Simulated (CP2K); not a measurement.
# Worked example: self-consistent single point of CdTe (R3m, 2 atoms in the cell) in CP2K

Computed with PBE, GPW, DZVP-MOLOPT-SR-GTH basis, GTH-PBE potentials (GTH_POTENTIALS) in CP2K.

The input file:

```
&GLOBAL
  PROJECT run
  RUN_TYPE ENERGY_FORCE
  PRINT_LEVEL MEDIUM
&END GLOBAL
&FORCE_EVAL
  METHOD Quickstep
  STRESS_TENSOR ANALYTICAL
  &DFT
    BASIS_SET_FILE_NAME BASIS_MOLOPT
    POTENTIAL_FILE_NAME GTH_POTENTIALS
    &QS
      METHOD GPW
      EPS_DEFAULT 1E-10
    &END QS
    &MGRID
      CUTOFF 500
      REL_CUTOFF 60
      NGRIDS 5
    &END MGRID
    &SCF
      SCF_GUESS ATOMIC
      EPS_SCF 1E-6
      MAX_SCF 100
      ADDED_MOS 4
      &DIAGONALIZATION
        ALGORITHM STANDARD
      &END DIAGONALIZATION
      &MIXING
        METHOD BROYDEN_MIXING
        ALPHA 0.3
        NBUFFER 8
        BETA 1
      &END MIXING
      &SMEAR ON
        METHOD FERMI_DIRAC
        ELECTRONIC_TEMPERATURE [K] 580.23
      &END SMEAR
    &END SCF
    &KPOINTS
      SCHEME MONKHORST-PACK 3 3 3
    &END KPOINTS
    &XC
      &XC_FUNCTIONAL PBE
      &END XC_FUNCTIONAL
    &END XC
    &PRINT
      &MO
        EIGENVALUES T
        OCCUPATION_NUMBERS T
        NDIGITS 8
        FILENAME mo
        &EACH
          QS_SCF 0
        &END EACH
        ADD_LAST NUMERIC
      &END MO
      &MULLIKEN ON
      &END MULLIKEN
    &END PRINT
  &END DFT
  &SUBSYS
    &CELL
      A 4.59579800 0.00000000 0.00000000
      B 2.29789900 3.98007800 0.00000000
      C 2.29789900 1.32669300 3.75245300
      PERIODIC XYZ
    &END CELL
    &COORD
      Cd       0.04082907     0.02357268     0.01666840
      Te       2.29789900     1.32669275     0.93811325
    &END COORD
    &KIND Cd
      BASIS_SET DZVP-MOLOPT-SR-GTH
      POTENTIAL GTH-PBE-q12
    &END KIND
    &KIND Te
      BASIS_SET DZVP-MOLOPT-SR-GTH
      POTENTIAL GTH-PBE-q6
    &END KIND
  &END SUBSYS
  &PRINT
    &FORCES ON
    &END FORCES
    &STRESS_TENSOR ON
    &END STRESS_TENSOR
  &END PRINT
&END FORCE_EVAL
```

Output, abridged:

```
 GLOBAL| Method name                                                        CP2K
 GLOBAL| Project name                                                        run
 GLOBAL| Run type                                                   ENERGY_FORCE

 CELL| Volume [angstrom^3]:                                            68.638499
 CELL| Vector a [angstrom]:       4.596     0.000     0.000   |a| =     4.595798
 CELL| Vector b [angstrom]:       2.298     3.980     0.000   |b| =     4.595798
 CELL| Vector c [angstrom]:       2.298     1.327     3.752   |c| =     4.595798
 CELL| Angle (b,c), alpha [degree]:                                    59.999994
 CELL| Angle (a,c), beta  [degree]:                                    59.999999
 CELL| Angle (a,b), gamma [degree]:                                    60.000001
 CELL| Numerically orthorhombic:                                              NO
 CELL| Periodicity                                                           XYZ

 DFT| Spin restricted Kohn-Sham (RKS) calculation                            RKS
 DFT| Multiplicity                                                             1
 DFT| Number of spin states                                                    1
 DFT| Charge                                                                   0
 DFT| XC density smoothing                                                  NONE
 DFT| XC derivatives                                                          PW

 QS| Method:                                                                 GPW
 QS| Density plane wave grid type                        NON-SPHERICAL FULLSPACE
 QS| Number of grid levels:                                                    5
 QS| Density cutoff [a.u.]:                                                250.0
 QS| Multi grid cutoff [a.u.]: 1) grid level                               250.0
   [... lines left out ...]
 BRILLOUIN| Wavefunction type                                            COMPLEX
 BRILLOUIN| List of Kpoints [2 Pi/Bohr]                                       14
 BRILLOUIN| Number           Weight            X              Y              Z
 BRILLOUIN|     1           0.07407       -0.33333       -0.33333       -0.33333
 BRILLOUIN|     2           0.07407       -0.33333       -0.33333        0.00000
 BRILLOUIN|     3           0.07407       -0.33333       -0.33333        0.33333
   [... 11 lines left out ...]
 *******************************************************************************

 Extrapolation method: initial_guess

 Re-scaling the density matrix to get the right number of electrons
                  # Electrons              Trace(P)               Scaling factor
                           18                18.000                        1.000

 Number of electrons:                                                         18
 Number of occupied orbitals:                                                  9
 Number of molecular orbitals:                                                13

 Number of orbital functions:                                                 38
 Number of independent orbital functions:                                     38
 SCF WAVEFUNCTION OPTIMIZATION

  Step     Update method      Time    Convergence         Total energy    Change
     1 NoMix/Diag. 0.30E+00      -     2.00948771       -54.3368682920 -5.43E+01
     2 Broy./Diag. 0.30E+00      -     0.04109876       -54.3852680133 -4.84E-02
     3 Broy./Diag. 0.30E+00      -     0.09880682       -54.2730810771  1.12E-01
     4 Broy./Diag. 0.30E+00      -     0.00559009       -54.2304313924  4.26E-02
     5 Broy./Diag. 0.30E+00      -     0.00284371       -54.2569448175 -2.65E-02
     6 Broy./Diag. 0.30E+00      -     0.00114977       -54.2562836451  6.61E-04
     7 Broy./Diag. 0.30E+00      -     0.00021236       -54.2510393573  5.24E-03
     8 Broy./Diag. 0.30E+00      -     0.00050024       -54.2512443937 -2.05E-04
     9 Broy./Diag. 0.30E+00      -     0.00002778       -54.2524872785 -1.24E-03
    10 Broy./Diag. 0.30E+00      -     0.00005617       -54.2527856515 -2.98E-04
    11 Broy./Diag. 0.30E+00      -     0.00000063       -54.2528064696 -2.08E-05
  *** SCF run converged in    11 steps ***

  Electronic density on regular grids:        -17.9999999983        0.0000000017
  Core density on regular grids:               17.9999999969       -0.0000000031
  Total charge density on r-space grids:       -0.0000000014
  Total charge density g-space grids:          -0.0000000014

  Overlap energy of the core charge distribution:               0.00000000142807
  Self energy of the core charge distribution:                -91.51913244584948
  Core Hamiltonian energy:                                     27.75645559266017
  Hartree energy:                                              17.97404165164426
  Exchange-correlation energy:                                 -8.46416955777756
  Electronic entropic energy:                                  -0.00000171174690
  Fermi energy:                                                 0.13108401590717

  Total energy:                                               -54.25280646962276
  Total energy (extrapolated to T->0):                        -54.25280561374932

                     Mulliken Population Analysis

 #  Atom  Element  Kind  Atomic population                           Net charge
       1     Cd       1         12.106459                             -0.106459
       2     Te       2          5.893541                              0.106459
 # Total charge                             18.000000                  0.000000

 ENERGY| Total FORCE_EVAL ( QS ) energy [hartree]            -54.252798995520330

 FORCES| Atomic forces [hartree/bohr]
 FORCES|   Atom     x               y               z               |f|
 FORCES|      1 -4.38670527E-03 -2.53266497E-03 -1.79085036E-03   5.37258969E-03
 FORCES|      2  4.38599281E-03  2.53225363E-03  1.79055950E-03   5.37171711E-03
 FORCES| Sum    -7.12460455E-07 -4.11338459E-07 -2.90853437E-07
 FORCES| Total atomic force                                       8.72579481E-07

 STRESS| Analytical stress tensor [bar]
 STRESS|                        x                   y                   z
 STRESS|      x        4.24650710864E+04   5.69653060171E+03   4.02805600570E+03
 STRESS|      y        5.69653060171E+03   3.58872969987E+04   2.32558866565E+03
 STRESS|      z        4.02805600570E+03   2.32558866565E+03   3.42429494387E+04
 STRESS| 1/3 Trace                                             3.75317725079E+04
```

The run converged in 11 iterations.

The starting cell has typed, rounded lattice constants, without a prior relaxation at this level. Its lattice was rescaled by up to half a per cent. One atom was moved a little off its site on purpose. Values carry the incompleteness of an atom-centred basis. With a pressure of about 4 GPa the cell is away from its equilibrium volume at this level.
